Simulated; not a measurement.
**Response to strain in CdSe**

The parent structure is CdSe in the zinc blende structure (space group F-43m, No. 216; a = 6.082 Å). Axes: x, y, z lie along the cube axes.

Strains are applied to the cell and any free atomic positions relax.

Level of theory: PBEsol (PAW, without spin-orbit coupling), earlier PAW set.

Base values:

```
Quantity    Value
--------  -------
Band gap  0.48 eV
```

Question: The aim is a band gap between 0.18 eV and 0.25 eV. Which of these changes reaches it?
A. isotropic strain +4.66 %
B. isotropic strain +1.21 %
C. uniaxial strain ε_zz = +1.55 %

Answer: A, isotropic strain +4.66 %. It gives 0.22 eV; isotropic strain +1.21 % gives 0.41 eV; uniaxial strain ε_zz = +1.55 % gives 0.43 eV. Changes not listed may reach it too

No phonon test of stability was made. The zero or small gap of CdSe under isotropic strain +4.66 % can change with the level of theory.
